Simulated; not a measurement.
Base system: ZnCu2SnS4 (space group I-4, No. 82).

```
ZnCu2SnS4
1.0
   -2.65874     2.65874     5.32154
    2.65874    -2.65874     5.32154
    2.65874     2.65874    -5.32154
Cu Zn Sn S
2 1 1 4
Direct
  0.00000   0.00000   0.00000
  0.75000   0.25000   0.50000
  0.25000   0.75000   0.50000
  0.50000   0.50000   0.00000
  0.36981   0.90003   0.00920
  0.09997   0.10917   0.46979
  0.89083   0.36062   0.99080
  0.63938   0.63019   0.53021
```

Cartesian axes are those of the cell as printed.

Computed with LDA, without spin-orbit coupling.

Modification: an isotropic linear strain of −2.25 %, atoms relaxed at fixed cell.

Q: Predict the stress tensor and what it implies for the stiffness.

A: Stress of the strained cell less that of the base (GPa, compression positive):
```
   7.08    0.00    0.00
   0.00    7.08    0.00
   0.00    0.00    7.09
```

Then B = −ΔP/(ΔV/V₀) with ΔV/V₀ = -0.0660 gives secant stiffness values (nonlinear terms included at this strain): B (at held cell shape, above the free-shape value) ≈ 107 GPa.

As a check, the harmonic strain energy −½ V₀ Δσ:ε is 28 meV/atom; the computed energy rise is 26 meV/atom.

No phonon test of stability was made. The final runs are not spin-polarised.
